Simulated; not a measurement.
V_Ta in TaAs (I4_1md) (start: the Ta site; 72-site cell, 4×4×3 shifted sampling), Ta-rich (Δμ(Ta) = 0.00 eV; only phases computed here count, gases as isolated molecules at 0 K). Computed with PBE, PAW (plane waves to 420 eV). In charge state 0 (not spin-polarised) the formation energy is 2.91 eV. The crystal has 2.84 × 10^22 Ta sites per cm³.

Q: Estimate the equilibrium concentration at 1100 K in the dilute limit, leaving out vibrational entropy and degeneracy.

A: kT = 0.0948 eV; c = N exp(−E_f / kT) = 2.84 × 10^22 × exp(−30.7) ≈ 1 × 10^9 cm^-3. An error of 0.2 eV in E_f moves this by a factor of 8.
